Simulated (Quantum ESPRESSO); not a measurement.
Input and output of a self-consistent single point for Cs2O2 (Cmcm, 4 atoms in the cell) (Quantum ESPRESSO).

Method: LDA (PZ), GBRV 1.5 ultrasoft (LDA) pseudopotentials (plane waves; Quantum ESPRESSO).

The change in words: lattice scaled by 0.98. Reference geometry:
```
Cs2O2
1.0
    2.04872    -6.25749     0.00000
    2.04872     6.25749     0.00000
    0.00000     0.00000     4.47423
Cs O
2 2
Direct
  0.62506   0.37494   0.75000
  0.37494   0.62506   0.25000
  0.88318   0.11682   0.75000
  0.11682   0.88318   0.25000
```

Reference input (self-consistent single point, DFT, LDA (PZ), plane waves, GBRV 1.5 ultrasoft (LDA) pseudopotentials): ecutwfc = 40 Ry; ecutrho = 200 Ry; occupations = smearing; smearing = fermi-dirac; degauss = 0.0073499 Ry; potentials = {Cs: cs_lda_v1.uspp.F.UPF, O: o_lda_v1.2.uspp.F.UPF}; K_POINTS = automatic 7 7 6 0 0 0; conv_thr = 1e-09 Ry; mixing_beta = 0.5. This run's input differs from it in these lines:

```diff
@@ -26,10 +26,10 @@
 CELL_PARAMETERS {bohr}
-   3.871521596   -11.824938548     0.000000000
-   3.871521596    11.824938548     0.000000000
-   0.000000000     0.000000000     8.455076877
+   3.794091958   -11.588439324     0.000000000
+   3.794091958    11.588439324     0.000000000
+   0.000000000     0.000000000     8.285974735
 ATOMIC_POSITIONS {angstrom}
-Cs    2.048721000   -1.565122899    3.355675500
-Cs    2.048721000    1.565122899    1.118558500
-O     2.048721000   -4.795488504    3.355675500
-O     2.048721000    4.795488504    1.118558500
+Cs    2.007747000   -1.533820381    3.288561750
+Cs    2.007747000    1.533820381    1.096187250
+O     2.007747000   -4.699578550    3.288561750
+O     2.007747000    4.699578550    1.096187250
 K_POINTS {automatic}
```

Log, with long lists cut:

```
     Self-consistent Calculation

     iteration #  1     ecut=    40.00 Ry     beta= 0.50

     total energy              =    -190.21744450 Ry
     estimated scf accuracy    <       0.63071435 Ry

     iteration #  2     ecut=    40.00 Ry     beta= 0.50

     total energy              =    -190.41654204 Ry
     estimated scf accuracy    <       0.36682979 Ry

     iteration #  3     ecut=    40.00 Ry     beta= 0.50

     total energy              =    -190.47428864 Ry
     estimated scf accuracy    <       0.00633100 Ry

   [... 5 blocks of this kind left out ...]

     iteration #  9     ecut=    40.00 Ry     beta= 0.50

     total energy              =    -190.47644064 Ry
     estimated scf accuracy    <       0.00000001 Ry

     iteration # 10     ecut=    40.00 Ry     beta= 0.50
     End of self-consistent calculation

     the Fermi energy is     3.7340 ev

!    total energy              =    -190.47644067 Ry
     estimated scf accuracy    <          1.1E-10 Ry
     smearing contrib. (-TS)   =      -0.02351208 Ry
     internal energy E=F+TS    =    -190.45292859 Ry

     convergence has been achieved in  10 iterations

     Forces acting on atoms (cartesian axes, Ry/au):

     atom    1 type  1   force =     0.00000000   -0.00097887    0.00000000
     atom    2 type  1   force =     0.00000000    0.00097887    0.00000000
     atom    3 type  2   force =     0.00000000    0.00342081    0.00000000
     atom    4 type  2   force =     0.00000000   -0.00342081    0.00000000

     Total force =     0.005032     Total SCF correction =     0.000025

          total   stress  (Ry/bohr**3)                   (kbar)     P=      -44.41
  -0.00035980   0.00000000   0.00000000          -52.93        0.00        0.00
  -0.00000000  -0.00020454   0.00000000           -0.00      -30.09        0.00
   0.00000000   0.00000000  -0.00034143            0.00        0.00      -50.23

   JOB DONE.
```

The run converged in 10 iterations. Against the reference run the free energy falls by 48.4 meV/atom, the pressure goes from -4.77 to -4.44 GPa and the largest force goes from 0.104 to 0.088 eV/Å.

The starting cell comes from a database of computed structures (which also holds hypothetical and non-ambient phases and stackings), without a prior relaxation at this level. Its lattice was rescaled by a random factor within 2.5 % of one. For this run, on top of that: lattice scaled by 0.98. With a pressure of about -4 GPa the cell is away from its equilibrium volume at this level. The oxygen atoms here are far apart, with no O–O bond, so this is a hypothetical CsO structure and not the real peroxide Cs2O2. Each oxygen is then formally O⁻, with an unpaired electron that can carry a moment, but the run is not spin-polarised. It gives no clean gap (levels at the Fermi energy touch, overlap or are partly filled at this smearing), which may change once spin is allowed and says nothing about the peroxide.

Cost on one core of a shared machine: roughly 2 min.
